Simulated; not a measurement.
Start of a relaxation of (BaSe)6/(NaI)6 rock salt (001) superlattice on BaSe:

```
CELL_PARAMETERS angstrom
      4.70745     0.00000     0.00000
      0.00000     4.70745     0.00000
      0.00000     0.00000    39.23176
ATOMIC_POSITIONS crystal
  Ba 0.00000 0.00000 0.00000
  Se 0.50000 0.50000 0.00000
  Ba 0.50000 0.50000 0.08485
  Se 0.00000 0.00000 0.08485
  Ba 0.00000 0.00000 0.16969
  Se 0.50000 0.50000 0.16969
  Ba 0.50000 0.50000 0.25454
  Se 0.00000 0.00000 0.25454
  Ba 0.00000 0.00000 0.33939
  Se 0.50000 0.50000 0.33939
  Ba 0.50000 0.50000 0.42424
  Se 0.00000 0.00000 0.42424
  Na 0.00000 0.00000 0.50757
  I  0.50000 0.50000 0.50757
  Na 0.50000 0.50000 0.58939
  I  0.00000 0.00000 0.58939
  Na 0.00000 0.00000 0.67121
  I  0.50000 0.50000 0.67121
  Na 0.50000 0.50000 0.75303
  I  0.00000 0.00000 0.75303
  Na 0.00000 0.00000 0.83485
  I  0.50000 0.50000 0.83485
  Na 0.50000 0.50000 0.91667
  I  0.00000 0.00000 0.91667
```

These are PBE (plane waves to 420 eV, PAW) values and carry that method's errors. No spin–orbit coupling. Its k-point mesh 5×5×1, Fermi–Dirac width 0.01 eV.

Held fixed: cell quantities a, b, angles; free forces relaxed under 0.02 eV/Å.

Problem. What does it relax into, and how much energy is released?

Solution. The energy falls by 0.202 eV, and the end has space group P4/nmm, which the start had and the run cannot lower.

```
CELL_PARAMETERS angstrom
      4.70745     0.00000     0.00000
      0.00000     4.70745     0.00000
      0.00000     0.00000    39.46589
ATOMIC_POSITIONS crystal
  Ba 0.00000 0.00000 0.00244
  Se 0.50000 0.50000 0.00092
  Ba 0.50000 0.50000 0.08531
  Se 0.00000 0.00000 0.08574
  Ba 0.00000 0.00000 0.17000
  Se 0.50000 0.50000 0.16987
  Ba 0.50000 0.50000 0.25424
  Se 0.00000 0.00000 0.25436
  Ba 0.00000 0.00000 0.33893
  Se 0.50000 0.50000 0.33850
  Ba 0.50000 0.50000 0.42180
  Se 0.00000 0.00000 0.42332
  Na 0.00000 0.00000 0.50189
  I  0.50000 0.50000 0.50973
  Na 0.50000 0.50000 0.59087
  I  0.00000 0.00000 0.58828
  Na 0.00000 0.00000 0.67039
  I  0.50000 0.50000 0.67164
  Na 0.50000 0.50000 0.75384
  I  0.00000 0.00000 0.75260
  Na 0.00000 0.00000 0.83337
  I  0.50000 0.50000 0.83595
  Na 0.50000 0.50000 0.92235
  I  0.00000 0.00000 0.91450
```
